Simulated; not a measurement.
An input for B2 AlNi under an imposed general strain, with the cell held fixed (PBE, no SOC):

Input:
```yaml
crystal:
  lattice:
    - [2.8139395106, 0.0134548265, -0.0065103999]
    - [0.0134548265, 2.9881288767, -0.0267649774]
    - [-0.0065103999, -0.0267649774, 2.9042170559]
  atoms:
    - { symbol: Al, position: [0, 0, 0] }
    - { symbol: Ni, position: [0.5, 0.5, 0.5] }
basis: { ecutwfc: 420, ecutrho_ratio: 4, xc_grid: 2, fft_grid_basis: typed }
kpoints: { mp_grid: { grid: [20, 20, 20] } }
hamiltonian:
  xc: pbe
  dispersion: none
  pseudopotentials: { kind: paw }
scf: { occupations: { method: fermi_dirac, width: 0.1 }, convergence: { dr2_threshold: 0.0000000002 } }
relax: { f_tol: 0.005, max_steps: 50 }
output: { forces: true, stress: true }
checkpoint: { write: state.ck, write_every: 1000 }
```

Which set-up lines will the program print for symmetry, k-points, plane waves at Γ and bands?

Space group P-1 (ITA 2) with 2 operations, k-points 4004 of 8000, 467 plane waves at Γ, 15 bands.

And the final pressure?

-1.02 GPa (compression positive).

Each relaxation kept the symmetry of its starting cell; stability was not tested. Run without spin polarisation: AlNi.
